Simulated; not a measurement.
A periodic model of liquid or glassy (it is in mid-quench) Al30O33N8: The frame is taken from the quench, at a set temperature of 1440 K (mean kinetic temperature of the ramp that ends there 1587 K), run with the CHGNet potential and a short-range wall. O and N atoms were pushed apart under 1.9 Å during the dynamics, to hinder bonds among them. The volume is set by the preparation, not predicted. It is a model cell: composition and starting density were chosen by hand, and all elements were melted together. The stretch lasted under a few ps.

```xyz
71
Lattice="9.2910 0.0000 0.0000 0.0000 9.2910 0.0000 0.0000 0.0000 9.2910" Properties=species:S:1:pos:R:3 pbc="T T T"
Al     5.4927     1.0587     8.2577
Al     6.9001     4.7311     7.5652
Al     5.8961     5.2856     1.3889
Al     3.8841     3.4764     8.4751
Al     8.7930     1.7893     7.7670
Al     8.2443     0.4465     0.7580
Al     4.8486     5.8317     6.1753
Al     0.0735     3.6572     5.6883
Al     8.5097     3.6462     2.3465
Al     2.1501     6.9937     8.0530
Al     6.6006     4.1044     4.2581
Al     5.5232     8.2609     3.1281
Al     3.1331     4.6141     1.0487
Al     8.4286     7.6770     3.2202
Al     7.6039     6.4400     5.2664
Al     8.9086     6.3101     0.8946
Al     0.5702     4.3864     8.6478
Al     6.6170     7.5642     8.4807
Al     3.2444     0.9524     3.4502
Al     2.1734     3.5191     3.9123
Al     7.1198     0.9649     5.0381
Al     3.9661     6.4120     3.3244
Al     2.2022     0.7865     6.9091
Al     3.9762     8.0187     0.7582
Al     0.3973     1.5783     2.6550
Al     0.5281     8.7678     5.0983
Al     4.5962     2.5295     5.6715
Al     3.4932     8.2181     5.9160
Al     2.2469     1.6157     0.3710
Al     1.1648     6.0863     3.9634
O      3.5420     2.6622     4.2008
O      2.4591     4.7025     2.7020
O      6.8824     6.6983     3.5688
O      9.1219     9.1071     2.1758
O      7.8339     7.9986     0.3428
O      8.5147     0.4154     6.0738
O      2.1486     2.0731     2.0966
O      0.9676     2.3388     6.4823
O      6.8386     4.0475     2.4951
O      1.7561     8.3912     6.4573
O      8.4348     3.6102     7.7617
O      3.2767     6.6586     6.6714
O      4.3041     0.0664     2.4162
O      5.8203     1.1672     6.5902
O      0.6719     0.9021     8.9834
O      7.2049     1.3423     8.7093
O      3.4027     6.0573     9.2472
O      6.1507     2.5814     4.6119
O      2.6006     7.1232     4.0625
O      8.3666     1.9366     1.6233
O      6.7421     0.1096     3.6158
O      6.8334     5.3270     9.2345
O      4.7820     3.9776     1.2283
O      5.2792     8.7431     8.9616
O      3.5334     0.6772     5.7226
O      8.8060     4.5010     0.7884
O      0.2294     6.2767     2.5144
O      4.8723     7.8201     4.6880
O      0.3308     6.2610     8.4588
O      4.8970     5.2097     4.4864
O      2.4969     8.3096     0.0346
O      1.5615     4.8690     5.4852
O      1.5640     0.5696     3.9093
N      3.6685     1.5983     8.3833
N      2.2071     3.6196     9.0887
N      0.3156     3.0850     3.6915
N      7.6481     4.5804     5.5088
N      5.1639     6.8533     1.8761
N      9.0982     7.2579     4.8160
N      6.5069     6.6777     6.7977
N      4.9683     3.9364     6.9788
```

The numbers are results of PBE, scalar-relativistic without spin-orbit coupling (plane waves to 420 eV, PAW), not measurements. Sampling: the zone centre alone; Fermi-Dirac width 0.1 eV; no spin polarisation.

Problem. What static pressure (without the ions' kinetic part) does the frame have on this sampling and cutoff?

Solution. 11.4 kbar

Problem. Give the DFT forces beside those of the CHGNet potential, and the mean absolute difference of the components.

Solution. 
| atom | Fx | Fy | Fz | Fx CHGNet | Fy CHGNet | Fz CHGNet |
|---|---|---|---|---|---|---|
| Al1 | -0.48 | -0.30 | -0.39 | -0.48 | -0.12 | -0.24 |
| Al2 | -0.55 | -0.34 | -2.30 | -0.37 | -0.49 | -1.56 |
| Al3 | 0.94 | -1.90 | 0.94 | 0.96 | -1.70 | 0.89 |
| Al4 | 1.88 | -0.66 | -2.64 | 2.03 | -0.90 | -2.22 |
| Al5 | -0.33 | -0.84 | -0.73 | -0.34 | -0.56 | -0.81 |
| Al6 | 0.24 | -0.23 | -1.04 | 0.06 | -0.18 | -1.13 |
| Al7 | -0.20 | -0.95 | 0.15 | -0.41 | -0.51 | -0.15 |
| Al8 | -0.17 | 1.73 | -1.97 | 0.11 | 1.48 | -1.43 |
| Al9 | -0.80 | 0.06 | -2.63 | -0.79 | 0.38 | -2.30 |
| Al10 | 0.17 | -0.36 | 2.20 | 0.57 | -0.29 | 1.62 |
| Al11 | -3.10 | 2.48 | -2.52 | -2.76 | 2.55 | -2.54 |
| Al12 | 2.29 | -0.14 | 0.97 | 1.91 | -0.05 | 0.74 |
| Al13 | -1.22 | 1.72 | 1.63 | -0.69 | 1.55 | 1.74 |
| Al14 | -1.73 | 1.04 | -2.26 | -1.67 | 1.06 | -2.56 |
| Al15 | -2.02 | -0.89 | 1.06 | -2.20 | -1.00 | 0.81 |
| Al16 | -0.57 | -0.04 | -2.83 | -0.87 | 0.01 | -2.10 |
| Al17 | -0.01 | 0.04 | 0.82 | -0.28 | 0.07 | 0.48 |
| Al18 | -1.33 | -1.31 | -1.22 | -1.26 | -1.17 | -0.91 |
| Al19 | -1.66 | 1.42 | 0.21 | -1.32 | 1.36 | 0.53 |
| Al20 | -3.16 | 1.42 | -0.09 | -3.03 | 1.32 | 0.00 |
| Al21 | -3.12 | 1.37 | 2.37 | -2.35 | 1.27 | 2.18 |
| Al22 | 1.40 | -2.21 | 2.21 | 1.28 | -2.09 | 1.82 |
| Al23 | -0.03 | 3.98 | 1.63 | 0.17 | 3.38 | 1.38 |
| Al24 | 2.26 | -1.34 | 0.63 | 2.12 | -1.26 | 0.59 |
| Al25 | 3.17 | -3.55 | 2.02 | 2.77 | -3.12 | 1.65 |
| Al26 | 2.07 | 3.16 | 1.56 | 1.96 | 3.40 | 1.39 |
| Al27 | 3.01 | -1.22 | 0.79 | 2.33 | -0.94 | 0.62 |
| Al28 | 1.80 | -1.74 | -4.62 | 1.62 | -1.79 | -3.72 |
| Al29 | 0.04 | 0.86 | -1.05 | 0.04 | 0.45 | -0.94 |
| Al30 | 1.50 | -0.25 | 2.60 | 1.45 | -0.38 | 2.20 |
| O31 | 1.85 | -2.25 | 1.16 | 2.02 | -2.25 | 0.97 |
| O32 | 0.71 | 3.01 | -0.23 | 0.62 | 2.61 | -0.43 |
| O33 | 2.32 | 1.17 | -0.05 | 2.22 | 0.94 | 0.33 |
| O34 | -0.02 | -2.06 | 1.79 | 0.13 | -1.74 | 1.60 |
| O35 | 0.98 | -1.41 | 0.63 | 0.80 | -1.13 | 0.35 |
| O36 | -0.07 | 1.07 | -0.69 | 0.03 | 0.73 | -0.51 |
| O37 | 0.35 | -1.93 | -0.93 | 0.31 | -1.74 | -0.95 |
| O38 | 0.47 | -2.32 | 1.82 | 0.26 | -1.98 | 1.63 |
| O39 | 0.26 | 1.90 | 0.94 | 0.49 | 1.65 | 1.06 |
| O40 | -1.23 | 1.66 | 1.44 | -1.37 | 1.39 | 1.00 |
| O41 | 1.28 | -0.49 | -0.67 | 0.91 | -0.37 | -0.70 |
| O42 | 2.02 | -0.46 | 0.85 | 1.83 | -0.74 | 1.07 |
| O43 | -0.87 | -0.54 | -1.18 | -0.72 | -0.49 | -1.22 |
| O44 | 0.66 | 0.09 | -2.58 | 0.48 | 0.11 | -2.54 |
| O45 | -1.16 | 1.22 | -1.48 | -1.04 | 1.14 | -1.14 |
| O46 | 1.86 | -0.97 | 0.50 | 1.82 | -0.77 | 0.61 |
| O47 | -0.92 | -0.25 | 0.15 | -0.76 | -0.29 | 0.09 |
| O48 | -0.52 | -4.31 | 0.90 | -0.69 | -4.22 | 1.14 |
| O49 | -1.63 | 0.26 | -0.38 | -1.45 | 0.67 | -0.33 |
| O50 | -0.27 | 3.07 | 0.42 | -0.27 | 2.70 | 0.50 |
| O51 | 1.96 | -0.47 | -0.38 | 1.69 | -0.65 | -0.52 |
| O52 | -0.69 | 2.68 | -0.99 | -0.61 | 2.48 | -1.61 |
| O53 | -2.86 | -0.98 | -2.50 | -2.87 | -0.65 | -2.31 |
| O54 | 0.65 | -2.09 | -0.08 | 0.69 | -1.83 | -0.11 |
| O55 | -0.35 | 0.74 | -0.30 | -0.36 | 0.96 | -0.39 |
| O56 | 2.25 | 0.14 | 1.75 | 2.34 | 0.05 | 1.65 |
| O57 | -1.21 | 1.21 | -1.43 | -0.80 | 0.88 | -1.00 |
| O58 | -2.01 | -0.19 | 1.36 | -1.94 | -0.32 | 1.15 |
| O59 | 2.67 | -0.41 | 0.00 | 2.29 | -0.33 | 0.10 |
| O60 | 0.01 | -0.41 | -0.52 | 0.00 | -0.43 | -0.35 |
| O61 | -1.88 | 1.11 | -1.40 | -1.85 | 1.19 | -1.23 |
| O62 | -1.46 | -1.33 | -2.64 | -1.69 | -1.34 | -2.64 |
| O63 | -1.79 | -1.33 | 1.76 | -1.51 | -1.21 | 1.37 |
| N64 | -0.52 | -0.49 | 0.06 | -0.65 | -0.61 | 0.01 |
| N65 | -2.04 | 0.39 | 0.33 | -1.87 | 0.42 | 0.30 |
| N66 | -0.42 | 0.99 | 1.79 | -0.38 | 1.07 | 1.74 |
| N67 | 3.28 | 1.12 | 2.46 | 3.07 | 1.10 | 2.41 |
| N68 | -3.21 | 1.93 | 0.36 | -3.00 | 1.94 | 0.16 |
| N69 | 1.63 | -0.90 | -0.11 | 1.53 | -1.33 | 0.33 |
| N70 | -0.29 | -0.45 | 1.54 | -0.15 | -0.51 | 1.56 |
| N71 | -0.11 | 1.23 | 1.03 | -0.12 | 1.17 | 0.81 |
(forces in eV/Å)
Mean absolute difference 0.194 eV/Å against an r.m.s. DFT component of 1.58 eV/Å.
